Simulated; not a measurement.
The parent structure is ScAl₃ in the Cu3Au type structure (space group Pm-3m, No. 221).

```
ScAl3
1.0
    4.07175     0.00000     0.00000
    0.00000     4.07175     0.00000
    0.00000     0.00000     4.07175
Al Sc
3 1
Cartesian
  0.00000   2.03588   2.03588
  2.03588   2.03588   0.00000
  2.03588   0.00000   2.03588
  0.00000   0.00000   0.00000
```

Cartesian axes are those of the cell as printed.

The values are results of plane-wave PAW DFT at the PBEsol level (unnamed code 420 eV), scalar-relativistic without spin-orbit coupling, not measurements.

Base values:

- Shortest interatomic distance = 2.879 Å

Now apply this change: the cell is compressed by 1.82 % along z with no lateral relaxation, atoms relaxed at fixed cell.

Task: Predict the new energy relative to the base.

Result: The energy goes up by 3.4 meV/atom.

Without a gap, meshes like the base's 12×12×12 leave anisotropic stresses uncertain by several tenths of a GPa, and small strain energies with them. The compressed cell carries an imposed strain; the base cell is relaxed. No phonon test of stability was made. The final runs are not spin-polarised.
